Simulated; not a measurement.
Base system: V$_{3}$Si in the A15 (Cr3Si type) structure (space group Pm-3n, No. 223; a = 4.7012 Å). Axes: x, y, z lie along the cube axes.

Structures relaxed with PBE (PAW; 420 eV plane waves; no SOC).

Base:

Simulated powder pattern, Mo Kα, λ = 0.71073 Å (kinematic, ideal powder, no thermal factors, no anomalous dispersion; the 8 strongest lines at most, above 2 %, up to 2θ = 40°):

```
2θ (°)  I/Imax (%)    hkl
------  ----------  -----
12.27          8.0  (110)
17.39           21  (200)
19.46          100  (210)
21.34           47  (211)
30.36           11  (222)
31.63           20  (320)
32.86           23  (321)
35.20           11  (400)
```

After one change:

Simulated powder pattern, Mo Kα, λ = 0.71073 Å (kinematic, ideal powder, no thermal factors, no anomalous dispersion; the 8 strongest lines at most, above 2 %, up to 2θ = 40°):

```
2θ (°)  I/Imax (%)
------  ----------
17.09           44
19.13           98
19.26          100
19.67           98
21.10           99
21.47           41
30.19           33
32.62           26
```

### Question
What was done to the base?
(A) uniaxial strain ε_yy = −0.94 %
(B) biaxial strain +1.74 %, plane normal [001], relaxed out of plane
(C) uniaxial strain ε_xx = +0.74 %
(D) uniaxial strain ε_zz = −3.67 %

### Answer
B, biaxial strain +1.74 %, plane normal [001], relaxed out of plane. Its volume per atom is 13.22 Å³ against 12.99 Å³, and its space group is P4_2/mmc (No. 131).

Stability against distortions was not tested. Seeded moments were not kept for the base. All final runs are without spin polarisation.
